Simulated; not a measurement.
Results of PBEsol (plane waves, PAW) for HgSe (model structure, started from the tenorite type, C2/c, No. 15, 4 atoms in the cell).

Run with plane-wave cutoff 500 eV, 10×10×6 k mesh (along the axes of the cell as run), Fermi–Dirac smearing 0.05 eV, scalar-relativistic PAW data made under PBE.

Cell (relaxed at this level):

```
CELL_PARAMETERS angstrom
      3.57941    -2.14225    -0.57954
      3.57941     2.14225    -0.57954
     -2.55084     0.00000     7.11041
ATOMIC_POSITIONS crystal
  Hg 0.00000 0.50000 0.00000
  Hg 0.50000 0.00000 0.50000
  Se 0.64265 0.35735 0.25000
  Se 0.35735 0.64265 0.75000
```

Problem. Predict the band gap.

Solution. 
- band gap: 0.53 eV (on the SCF k mesh)

Note: the relaxation could raise the start's symmetry but not lower it, so the cell can be a saddle point; the cell has widely spaced layers and the level no dispersion term, so their spacing and the moduli can rest on weak binding.

Spin–orbit coupling is not included; with these elements it can move the gap by several tenths of an eV or more.

Computed values are for the static lattice.

The result took roughly 21 core-minutes.

A model structure was made by putting elements into a prototype or built by hand; it is no filed structure, need not be a known phase, and can be a saddle point held by its symmetry.
